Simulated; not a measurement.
Start of a relaxation of (MgO)4/(TiN)4 rock salt (001) superlattice on MgO:

```
CELL_PARAMETERS angstrom
      3.00776     0.00000     0.00000
      0.00000     3.00776     0.00000
      0.00000     0.00000    17.01443
ATOMIC_POSITIONS crystal
  Mg 0.00000 0.00000 0.00000
  O  0.50000 0.50000 0.00000
  Mg 0.50000 0.50000 0.12500
  O  0.00000 0.00000 0.12500
  Mg 0.00000 0.00000 0.25000
  O  0.50000 0.50000 0.25000
  Mg 0.50000 0.50000 0.37500
  O  0.00000 0.00000 0.37500
  Ti 0.00000 0.00000 0.50000
  N  0.50000 0.50000 0.50000
  Ti 0.50000 0.50000 0.62500
  N  0.00000 0.00000 0.62500
  Ti 0.00000 0.00000 0.75000
  N  0.50000 0.50000 0.75000
  Ti 0.50000 0.50000 0.87500
  N  0.00000 0.00000 0.87500
```

Level of theory: PBE (plane waves to 420 eV, PAW). Scalar-relativistic, without spin–orbit coupling; the runs are not spin-polarised. Its k-point mesh 12×12×2, Fermi–Dirac width 0.05 eV.

Held fixed: cell quantities a, b, angles; free forces relaxed under 0.02 eV/Å.

What does it relax into, and how much energy is released?

The energy falls by 0.214 eV, and the end has space group P4/nmm, which the start had and the run cannot lower.

```
CELL_PARAMETERS angstrom
      3.00776     0.00000     0.00000
      0.00000     3.00776     0.00000
      0.00000     0.00000    17.14914
ATOMIC_POSITIONS crystal
  Mg 0.00000 0.00000 0.00116
  O  0.50000 0.50000 0.00151
  Mg 0.50000 0.50000 0.12551
  O  0.00000 0.00000 0.12547
  Mg 0.00000 0.00000 0.24949
  O  0.50000 0.50000 0.24953
  Mg 0.50000 0.50000 0.37384
  O  0.00000 0.00000 0.37349
  Ti 0.00000 0.00000 0.50628
  N  0.50000 0.50000 0.50020
  Ti 0.50000 0.50000 0.62642
  N  0.00000 0.00000 0.62535
  Ti 0.00000 0.00000 0.74858
  N  0.50000 0.50000 0.74965
  Ti 0.50000 0.50000 0.86872
  N  0.00000 0.00000 0.87480
```
